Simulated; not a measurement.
Input:

```
CELL_PARAMETERS angstrom
      3.58761     0.00000     0.00000
     -1.79381     3.10696     0.00000
      0.00000     0.00000    11.21632
ATOMIC_POSITIONS crystal
  S  0.00000 0.00000 0.99782
  Zr 0.33333 0.66667 0.86753
  S  0.66667 0.33333 0.73751
  S  0.00000 0.00000 0.49782
  Zr 0.66667 0.33333 0.36753
  S  0.33333 0.66667 0.23751
```

No spin polarisation.

Calculations: PBEsol-D3(BJ) (plane waves to 420 eV, PAW, no spin-orbit coupling). Settings: 11×11×3 k-points, 0.05 eV Fermi–Dirac smearing.

Task: What gap character (in this cell's own zone, which can be folded) does the calculation give?

Result: Indirect, Γ → M.

Task: Predict the band gap.

Result: 0.47 eV.

Stability against distortions was not tested. The cell was made from ZrS2 in the CdI2 type structure (space group P-3m1, No. 164; layered, stacked along the Cartesian z axis) by this change: the layers are restacked (two layers a cell, second turned by 180° and shifted by a/√3 one way, start P6_3mc; a/√3 is a third of the long diagonal of a hexagonal layer's cell, and shifts in brackets are in units of the in-plane vectors) and relaxed.

The program is a code for electronic structure.
